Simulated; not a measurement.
We consider cubic perovskite PbTiO3 (cubic high-temperature phase), described by HSE06 (PAW).

Settings: plane-wave cutoff 520 eV, 6×6×6 k mesh, no spin polarisation, scalar-relativistic PAW data made under PBE.

Computed at the level's own relaxed cell.

Hill averages of the elastic tensor: K = 197.4 GPa, G = 106.1 GPa. Volume 12.070 Å³/atom, mean atomic mass 60.613 u.

**Question.** Work out the density, the sound velocities of a polycrystal and the elastic Debye temperature at this level.

**Answer.** ρ = 1.66054 × 60.613/12.070 = 8.339 g/cm³. v_l = √[(K + 4G/3)/ρ] = 6.375 km/s and v_t = √(G/ρ) = 3.567 km/s. The mean follows from 3/v_m³ = 1/v_l³ + 2/v_t³: v_m = 3.971 km/s. Θ_D = (ħ/k_B) v_m (6π²/V)^(1/3) = 76.38 K Å s/km × 3.971 × 1.6992 Å⁻¹ = 515 K, counting all atoms of the cell.

Note: the relaxation could not lower the start's symmetry, so the cell can be a saddle point above a distorted one.

The program is a quantum-chemistry and plane-wave code.
